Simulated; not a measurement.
Subject: the reaction energy. Reaction: 1/2 La (P6₃/mmc) + Ti (hcp) + 1/2 K (bcc) + 3/2 O2 (gas) → 1/2 KLaTi2O6 (P4/mmm). Negative: the products are lower in energy.

KLaTi2O6 (P4/mmm), 40 atoms in the cell, a perfect perovskite crystal with K and La in alternate layers along c, a = b = 7.861 Å, c = 7.881 Å; this is a structure built by hand that this text hasn't matched to a measured one; spin state with PBE: run without spin, k-point mesh 3×3×3 on the run's own vectors.

La (P6₃/mmc), 4 atoms in the cell, k-point mesh 18×18×6 on the run's own vectors. Conventional cell: a = b = 3.769 Å, c = 12.113 Å, α = β = 90.00°, γ = 120.00°.

Ti (hcp, P6₃/mmc), 2 atoms in the cell; spin state with PBE: run without spin, k-point mesh 24×24×14 on the run's own vectors. Conventional cell: a = 2.940 Å, b = 2.940 Å, c = 4.654 Å, α = 90.00°, β = 90.00°, γ = 120.00°.

K (bcc, Im-3m), 1 atom in the cell, k-point mesh 16×16×16 on the run's own vectors. Conventional cell: a = b = c = 5.279 Å, α = β = γ = 90.00°.

An isolated O2 molecule (triplet) in a box of 11 × 11 × 13 Å.

Computed with an electronic-structure code (plane waves, PAW), the program's default PAW set, cutoff 420 eV, 500 eV for r2SCAN. The structures are at rest with PBE; other levels are single points on them. HSE06 runs on coarser k-point meshes, mended by the PBE difference between the two meshes. Some cells are metallic or hold partly filled levels, where a hybrid on a coarse mesh is less sure. Neutral cells; Fermi-Dirac smearing of at most 0.10 eV in the solids, energies taken to zero width. The lattices are those relaxed with PBE, so at other levels the solids can be strained, which adds to the spread. A dispersion term (D3(BJ), or D4 for r2SCAN) was computed beside these levels and is taken off wherever the name lacks it. No zero-point or thermal terms. Cells are local rest points, mostly with their start's symmetry. The runs are scalar-relativistic, without spin-orbit coupling.

Problem. Give the value at the level r2SCAN.

Solution. -16.76 eV, for 1/2 La (P6₃/mmc) + Ti (hcp) + 1/2 K (bcc) + 3/2 O2 (gas) → 1/2 KLaTi2O6 (P4/mmm).

Problem. How does the value move with the functional?

Solution. 
```json
[
 {"Method": "HSE06", "value (eV)": "-15.97", "less r2SCAN": "0.79"}
]
```

The levels span 0.79 eV, from r2SCAN (-16.76) to HSE06 (-15.97).

The program is a code for electronic structure.
